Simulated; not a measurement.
# A computed series for HgTe: thickness series

Base system: HgTe in the zinc blende structure (space group F-43m, No. 216; a = 6.6507 Å). Axes: x, y, z lie along the cube axes.

Free-standing slabs (2 atom(s) a layer) normal to [110] with 15 Å of vacuum; in-plane cell held at bulk.

Method: PBE, PAW, cutoff 420 eV, no spin-orbit coupling.

Notes on the quantities. excess energy per area of both faces: slab less bulk energy over the cell's area: twice a surface energy; uncertain by up to 0.07 J/m²; layer's space group: with vacuum.

| change | excess energy per area of both faces | band gap | gap character | thickness between the outermost nuclei | layer's space group |
|---|---|---|---|---|---|
| base | – | zero | – | – | – |
| 1 layer | – | 1.21 eV | direct at U | – | Pmm2 (No. 25) |
| 2 layers | 0.15 J/m² | 1.26 eV | direct at Γ | 2.83 Å | Pmn2_1 (No. 31) |
| 3 layers | 0.25 J/m² | 0.72 eV | direct at Γ | 5.05 Å | Pmm2 (No. 25) |
| 4 layers | 0.20 J/m² | 0.67 eV | direct at Γ | 7.59 Å | Pmn2_1 (No. 31) |
| 5 layers | 0.23 J/m² | 0.36 eV | direct at Γ | 9.80 Å | Pmm2 (No. 25) |
| 6 layers | 0.2 J/m² | 0.28 eV | direct at Γ | 12.22 Å | Pmn2_1 (No. 31) |
| 7 layers | 0.2 J/m² | 0.16 eV | direct at Γ | 14.53 Å | Pmm2 (No. 25) |

The excess energy carries the mismatch between the slab's and the bulk's meshes. Spin-orbit coupling, missing from the scalar runs, can matter with Hg and Te. Whether these cells are dynamically stable was not tested. The final runs are not spin-polarised. The zero or small gap of HgTe can change with the level of theory. Labels are those of the standard path for the cell's own space group.
